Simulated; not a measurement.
The reference is CdS in the wurtzite structure (space group P6_3mc, No. 186).

```
CELL_PARAMETERS angstrom
      4.19618     0.00000     0.00000
     -2.09809     3.63400     0.00000
      0.00000     0.00000     6.82953
ATOMIC_POSITIONS crystal
  Cd 0.33333 0.66667 0.99917
  Cd 0.66667 0.33333 0.49917
  S  0.33333 0.66667 0.37563
  S  0.66667 0.33333 0.87563
```

Computed with Kohn–Sham DFT with the PBE functional, run with PAW and 420 eV plane waves, no spin-orbit coupling.

Carriers are added at fixed cell with a uniform background; the Fermi–Dirac width is that of 300 K.

One change was made to it. Results:

The Fermi level relative to the doped band's edge (positive inside the band; to 0.05 eV) comes out as +0.25 eV; the gap between the host's bands increases by 0.09 eV, from 1.11 eV to 1.20 eV; the gap character is still direct at Γ.

**Question.** Which change produced these results?
A) electrons 2.0×10^21 cm⁻³
B) holes 2.0×10^21 cm⁻³
C) electrons 1.0×10^21 cm⁻³

**Answer.** B, holes 2.0×10^21 cm⁻³. For comparison, the Fermi level from band edge in the other runs: electrons 1.0×10^21 cm⁻³ gives +1.25 eV; electrons 2.0×10^21 cm⁻³ gives +1.65 eV.

Carriers are added with a uniform compensating background; total energy and stress of such cells depend on the potential's zero and are not compared; many-body gap narrowing is missing at this level. No phonon test of stability was made.
